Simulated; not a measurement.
# Response to strain in ZnSe

Take ZnSe in the zinc blende structure (space group F-43m, No. 216; a = 5.733 Å) as the base. Axes: x, y, z lie along the cube axes.

Strains are applied to the cell and any free atomic positions relax; under biaxial strain the out-of-plane vector relaxes too.

Method: PBE, no spin-orbit coupling.

Candidates:
(a) biaxial strain −1.00 %, plane normal [001], relaxed out of plane
(b) biaxial strain +3.00 %, plane normal [001], relaxed out of plane
(c) biaxial strain +1.00 %, plane normal [001], relaxed out of plane
(d) biaxial strain +2.00 %, plane normal [001], relaxed out of plane

For the base:

| Quantity | Value |
|---|---|
| Band gap | 1.15 eV |

Q: Order them by band gap, highest first.

A: (a) biaxial strain −1.00 %, plane normal [001], relaxed out of plane (1.16 eV), (c) biaxial strain +1.00 %, plane normal [001], relaxed out of plane (1.07 eV), (d) biaxial strain +2.00 %, plane normal [001], relaxed out of plane (0.99 eV), (b) biaxial strain +3.00 %, plane normal [001], relaxed out of plane (0.91 eV)

Stability against distortions was not tested.
